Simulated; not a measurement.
**H on the unreconstructed (100) surface of rock-salt YN (top plane N + Y), one in a 2x2 cell, started at the site 'top N'**

Method: PBE (plane waves to 420 eV, PAW).

Model: 33-atom slab, 7.2 Å thick at the start under the adsorbate (thin: gaps and levels are the slab's own), 3x3x1 mesh, Fermi-Dirac 0.01 eV, dipole correction, 16 atoms held, the rest relaxed; symmetry of the start imposed; spin-polarised, no spin-orbit, no U, no dispersion correction. The slab shows no gap on its mesh. The starting moment vanished.

```json
{
  "adsorption energy against ½ H2(g)": "-22 kJ/mol",
  "work_function_of_the_top_face": "1.50 eV",
  "shift_of_the_top_vacuum_level_against_the_same_slab_when_clean": "-0.61 eV",
  "energy_released_by_relaxation": "0.41 eV",
  "height_of_the_binding_atom_over_the_top_host_atoms": "1.151 Å",
  "magnetic_moment_of_the_cell": "0.00 μB",
  "nearest_host_atoms_of_the_binding_atom": "N at 1.04 Å, Y at 2.78 Å, Y at 2.78 Å",
  "host_atoms_bonded_to_the_adsorbate_at_the_end": "N",
  "largest_move_of_a_host_atom": "0.13 Å",
  "cost": "about 19 core-minutes (a rough figure)"
}
```

A negative adsorption energy means binding.
